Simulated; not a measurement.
## CsCl-type PdIn: properties by level of theory

| level (code) | lattice constant a (Å) | bulk modulus B0 (GPa) | enthalpy of formation (eV/atom) |
|---|---|---|---|
| rVV10 | [?] | 103 | -0.449 |
| B3LYP (VWN-RPA form) | 3.333 | 104 | -0.594 |
| r²SCAN0 | [?] | 142 | -0.801 |

Q: Complete the blanks.

A: 
- rVV10, lattice constant a (Å): 3.331
- r²SCAN0, lattice constant a (Å): 3.248

The program's density-functional and Hartree–Fock values are scalar-relativistic unless marked +SOC, with PAW data made under PBE.

The crystal itself was run without spin with rVV10, B3LYP (VWN-RPA form), r²SCAN0; a magnetic state was not tried in these runs.

Static lattice: no zero-point or thermal effects.
